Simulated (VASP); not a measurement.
**HfO2: shear stress against shear**

HfO2 (fluorite, Fm-3m, 10.305 Å³/atom and stress up to 0.30 GPa in the relaxed cell, cube axes along x, y and z) under an engineering shear γ in the xy plane. LDA in VASP (plane waves, PAW), 600 eV, 10×10×10 Γ-centred mesh, Gaussian smearing 0.05 eV; ions are relaxed, or left where forces stay under 0.02 eV/Å, within the symmetry of each cell. Against the start cell, which lies near the measured one, the relaxed cell differs by -5.7 % in volume; the values below rest on it. Stress is positive for a compressed cell.

Here s stands for strain and y for shear stress.

| strain (%) | shear stress (GPa) |
|---|---|
| 0.00 | 0.00 |
| 0.50 | -0.38 |
| 1.00 | -0.77 |
| 1.50 | -1.17 |
| 3.00 | ? |

Taking a straight line for y over the 4 complete rows: Means: s 0.75000, y -0.580. About the means, the sum of products is -0.97500 and the sum of squares of s is 1.2500; the slope is their ratio. Least squares gives y = 0.005 - 0.7800·s. Residuals (row less fit): -0.005, 0.005, 0.005, -0.005; standard error 0.007 (degrees of freedom: 2). The slope gives the elastic constant C44 = 78.0 ± 0.6 GPa (± standard error of the fit, which holds the terms cut off).

Estimate the missing y (s = 3.00); what did the run itself give?

y = 0.005 - 0.7800 × 3.0 = -2.335 GPa. The calculation gives -2.38 GPa, 0.045 GPa below the prediction (1.9 % of the range of y in the table). The row lies outside the fitted rows, so this is an extrapolation. From the scatter of the fitted rows alone, a prediction at this place has a standard error of 0.016 GPa, so the miss is 2.8 times that.

A polynomial of degree 3 through the 6 other runs of the series gives -2.38 there, so most of the miss is curvature that the fit leaves out. The primitive cell can neither tilt nor turn polar against its symmetry, as such crystals can under strain. HfO2 is here the high-temperature cubic form, which is unstable at 0 K; the monoclinic form is the stable one. Rows are the converged runs of the series near zero and its far end, less any whose ions stayed unrelaxed beside relaxed ones; series whose fitted rows scatter by over a few per cent of the range, as at a crossing or softening among them, aren't shown in this form. Most that stay on the fit to the last digits aren't either.
